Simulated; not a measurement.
Consider SrTiO3 in the cubic perovskite structure (space group Pm-3m, No. 221; a = 3.891 Å).

The other end (x = 1) is BaTiO3 in the cubic perovskite structure (space group Pm-3m, No. 221): 12.51 Å³/atom, gap 1.82 eV; this end may not be an ambient phase.

Calculations: PBEsol/PAW, no spin-orbit coupling.

Before the change:

```
Item               Result
---------------  --------
Band gap          1.85 eV
Volume per atom  11.78 Å³
```

Perturbation: Ba replaces 50.0 % of the Sr, ordered in a cell of 10 atoms (starting symmetry Fm-3m) and fully relaxed.

Tabulated Pauling electronegativity and covalent radius: Sr 0.95, 1.95 Å; Ba 0.89, 2.15 Å.

Starting cell:

```xyz
10
Lattice="-3.9309 -3.9309 0.0000 -3.9309 0.0000 -3.9309 0.0000 -3.9309 -3.9309" Properties=species:S:1:pos:R:3 pbc="T T T"
Ba     0.0000     0.0000     0.0000
Sr    -3.9309    -3.9309    -3.9309
Ti    -5.8963    -5.8963    -5.8963
Ti    -1.9654    -1.9654    -1.9654
O     -3.9309    -1.9654    -5.8963
O     -3.9309    -1.9654    -1.9654
O     -5.8963    -5.8963    -7.8617
O     -1.9654    -1.9654    -3.9309
O     -5.8963    -7.8617    -5.8963
O     -1.9654    -3.9309    -1.9654
```

**Question.** How does this affect the gap character?

**Answer.** The gap comes out as direct at Γ in this cell's own zone. The R point of the five-atom cubic cell folds onto Γ here, so an indirect gap from R to Γ would also look direct; the label doesn't show that Ba makes the gap direct.

**Question.** How does this affect the band gap?

**Answer.** The band gap falls by 0.02 eV, from 1.85 eV to 1.83 eV.

**Question.** What does the calculation give for the volume per atom after the change?

**Answer.** The volume per atom grows by 0.38 Å³ to 12.16 Å³.

These are small ordered cells, not random alloys; other orderings at the same x differ. Whether these cells are dynamically stable was not tested. The final runs are not spin-polarised. Many cubic perovskites are stable only at high temperature; tilts and polar distortions were not tested. This is not the structure that BaTiO3 has at room temperature and ambient pressure. Labels are those of the standard path for the cell's own space group.
